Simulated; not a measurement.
Base system: Bi$_{2}$Te$_{3}$ in the Bi2Te3 type structure (space group R-3m, No. 166; a = 4.387 Å, c = 30.286 Å (hexagonal axes)).

(Cell as relaxed with PBE-D3(BJ).)

Levels (PAW): PBE-D3(BJ) (420 eV, spin-orbit coupling left out); r2SCAN+rVV10 (500 eV, no spin-orbit coupling).

Each level relaxes its own structure.

```json
[
 {"base": "volume per atom", "PBE-D3(BJ)": "33.65 Å³", "r2SCAN+rVV10": "34.99 Å³"},
 {"base": "lattice parameter a", "PBE-D3(BJ)": "4.387 Å", "r2SCAN+rVV10": "4.395 Å"},
 {"base": "band gap", "PBE-D3(BJ)": "0.26 eV", "r2SCAN+rVV10": "0.68 eV"}
]
```

Now apply this change: the layers are restacked (two layers a cell, second turned by 180° and shifted by a/√3 one way, start P6_3mc; a/√3 is a third of the long diagonal of a hexagonal layer's cell, and shifts in brackets are in units of the in-plane vectors) and relaxed.

```csv
quantity,PBE-D3(BJ),r2SCAN+rVV10
band gap,0.40 eV,___
shift of the gap caused by the change,+0.14 eV,___
shortest interatomic distance,3.060 Å,___
"gap character (in this cell's own zone, which can be folded)",direct at Γ,___
```

**Question.** Predict the r2SCAN+rVV10 column.

**Answer.** 
- band gap, r2SCAN+rVV10: 0.78 eV
- shift of the gap caused by the change, r2SCAN+rVV10: +0.10 eV
- shortest interatomic distance, r2SCAN+rVV10: 3.057 Å
- gap character (in this cell's own zone, which can be folded), r2SCAN+rVV10: direct at Γ

PBE-D3(BJ)'s band gap lies 0.38 eV below r2SCAN+rVV10's; PBE-D3(BJ)'s shift of the gap caused by the change lies 0.04 eV above r2SCAN+rVV10's; PBE-D3(BJ)'s shortest interatomic distance lies 0.003 Å above r2SCAN+rVV10's (0.1 %); the two agree on the gap character. Neither level is exact; r2SCAN+rVV10 is the comparison here, not a measurement.

Spin-orbit coupling, missing from the scalar runs, can matter with Bi and Te. No phonon test of stability was made. The zero or small gap of Bi2Te3 can change with the level of theory. k-point labels follow each cell's own Brillouin zone.
